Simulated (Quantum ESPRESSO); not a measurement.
**Sensitivity of a calculation on AgO (F-43m, 2 atoms in the cell) to its settings**

```
AgO
1.0
    0.00000     2.53352     2.53352
    2.53352     0.00000     2.53352
    2.53352     2.53352     0.00000
Ag O
1 1
Direct
  0.00000   0.00000   0.00000
  0.25000   0.25000   0.25000
```

Base run A: Quantum ESPRESSO 7.5 with LDA (PZ), PSlibrary PAW (LDA, semicore) pseudopotentials, self-consistent single point without spin polarization (a magnetic state was not tried, though the cell has an odd number of electrons).

Its settings: ecutwfc = 70 Ry; ecutrho = 490 Ry; occupations = smearing; smearing = marzari-vanderbilt; degauss = 0.0073499 Ry; potentials = {Ag: Ag.pz-spn-kjpaw_psl.1.0.0.UPF, O: O.pz-n-kjpaw_psl.1.0.0.UPF}; K_POINTS = automatic 11 11 11 0 0 0; conv_thr = 1e-11 Ry.

The cell is a hypothetical zincblende form of AgO, not the compound's known structure. It comes from a database of computed structures, without a prior relaxation at this level. In the base run, with a pressure of about -11 GPa the cell is away from its equilibrium volume at this level.

ΔF is the free energy per atom less that of run A. A dash stands where there is no value to compare (another energy zero or no entropy term, no result, no spin, no clean gap, or a mesh too coarse for one). Absolute energies have different zeros for different potentials, functionals, Hubbard and dispersion terms and are not compared across them.

Run A gave: pressure (GPa) -10.87; k-points 56.

Runs:
- B: degauss: 0.0073499 Ry → 0.002205 Ry; K_POINTS: automatic 11 11 11 0 0 0 → automatic 9 9 9 0 0 0
- C: K_POINTS: automatic 11 11 11 0 0 0 → automatic 18 18 18 0 0 0
- D: conv_thr: 1e-11 Ry → 7.3e-07 Ry
- E: K_POINTS: automatic 11 11 11 0 0 0 → automatic 11 11 11 0 0 1
- F: smearing: marzari-vanderbilt → gaussian; degauss: 0.0073499 Ry → 0.0147 Ry
- G: ecutrho: 490 Ry → 140 Ry
- H: mixing_beta: default → 0.2
- I: ecutwfc: 70 Ry → 90 Ry; ecutrho: 490 Ry → default; pseudopotentials: {Ag: Ag.pz-spn-kjpaw_psl.1.0.0.UPF, O: O.pz-n-kjpaw_psl.1.0.0.UPF} → {Ag: Ag.upf, O: O.upf} [LDA (PW92)]

Q: What does run F change against A?

A: The free energy falls by 12.7 meV/atom and the pressure goes from -10.87 to -10.72 GPa.

Q: What does run G change against A?

A: The free energy drops by 14.5 meV/atom and the pressure goes from -10.87 to -8.02 GPa.

```tsv
run	ΔF (meV/atom)	pressure (GPa)	k-points
A	0.00	-10.87	56
B	-0.74	-10.92	35
C	0.42	-10.87	195
D	0.00	-10.74	56
E	0.48	-10.87	146
F	-12.7	-10.72	56
G	-14.5	-8.02	56
H	0.00	-10.87	56
I	–	-10.56	56
```
